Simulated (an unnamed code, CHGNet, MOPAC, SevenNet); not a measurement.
**How well does each level of theory give the equilibrium volume per atom of TeO2 (Pbca, No. 61)?**

Reference value: 15.36 Å³/atom (measured, temperature not stated, no zero-point or thermal correction, from a published cell, pressure not stated; literature value).

```json
[
 {"level (code)": "PM7 semi-empirical Hartree-Fock (MOPAC)", "value (Å³/atom)": "13.31", "difference (%)": "-13.3"},
 {"level (code)": "CHGNet 0.3.0", "value (Å³/atom)": "16.70", "difference (%)": "+8.7"},
 {"level (code)": "SevenNet-0", "value (Å³/atom)": "16.29", "difference (%)": "+6.1"},
 {"level (code)": "SevenNet-l3i5", "value (Å³/atom)": "16.44", "difference (%)": "+7.0"},
 {"level (code)": "LDA (unnamed code)", "value (Å³/atom)": "14.30", "difference (%)": "-6.9"},
 {"level (code)": "PBE (unnamed code)", "value (Å³/atom)": "16.76", "difference (%)": "+9.1"},
 {"level (code)": "PBEsol (unnamed code)", "value (Å³/atom)": "15.17", "difference (%)": "-1.2"},
 {"level (code)": "r²SCAN (unnamed code)", "value (Å³/atom)": "15.93", "difference (%)": "+3.7"}
]
```

The reference's temperature isn't stated, so close values are not ranked against it. Off by more than 3.8 %, or 5.2 % on the side where a correction would as a rule narrow the miss (bounds picked here): PM7 semi-empirical Hartree-Fock (MOPAC) (-13.3 %), PBE (+9.1 %), CHGNet 0.3.0 (+8.7 %), SevenNet-l3i5 (+7.0 %), LDA (-6.9 %), SevenNet-0 (+6.1 %).

The reference isn't brought to a static lattice, while the calculations are for one, so the differences are not the levels' errors alone. A static lattice is as a rule a little smaller than the measured one.  PM7 semi-empirical Hartree-Fock (MOPAC): the method was fitted mainly to molecules. PM7 semi-empirical Hartree-Fock (MOPAC): the run uses a supercell at the zone centre in place of a k mesh. Cutoffs differ between the levels. The unnamed code's density-functional and Hartree–Fock values are scalar-relativistic unless marked +SOC, with PAW data made under PBE.

Machine-learned potentials (CHGNet 0.3.0, SevenNet-0, SevenNet-l3i5) are trained on DFT data: a solid inside that data is no test of them.

Differences are worked out from the printed values.

The unnamed code is a program for electronic structure.
